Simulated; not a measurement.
**Migration barriers: interstitial Cu in beta Ga2O3, charge state +1**

Defect: interstitial Cu in beta Ga2O3, charge state +1. The numbers are results of PBE, PAW (plane waves to 420 eV), not measurements.

120-site cell at the relaxed PBE lattice, the Γ point alone, smearing 0.01 eV, spin-restricted, no finite-size correction. Energies are static. The charge state is imposed; whether it is stable for some Fermi level was not computed. Sites that were not tried may lie lower.

Barriers: single points on a 2×2×2 k-point mesh shifted by half a step at the bands' geometries (they differ from the bands' own by up to 0.07 eV, and are uncertain by about as much).

```tsv
Route	Start site over the lowest site run (eV)	Hop (Å)	Forward barrier (eV)	Backward barrier (eV)	Neighbours at the start	Neighbours at the saddle	Saddle order	Forward, on the band's own sampling (eV)
one Cu atom jumps by itself	0.00	1.54	0.24	0.24	2 O at 1.81 Å	O at 1.85, O at 2.02, O at 2.03 Å	not checked, on a symmetry element	0.30
several atoms move together, Cu the farthest	1.03	3.08	0.97	0.97	2 O at 1.79 Å	2 Ga at 2.22; O at 2.10, 2 O at 2.13, O at 2.14, O at 2.16, O at 2.20 Å	not checked, on a symmetry element	1.04
```

Paths come from CI-NEB runs. Of the routes that converged and passed our checks, the lowest saddle point lies 0.24 eV above the lowest of the sites run (one Cu atom jumps by itself); other sites, such as split forms, and other routes may lie lower. A band can be held on a symmetry element, so unchecked saddle points there may be too high.
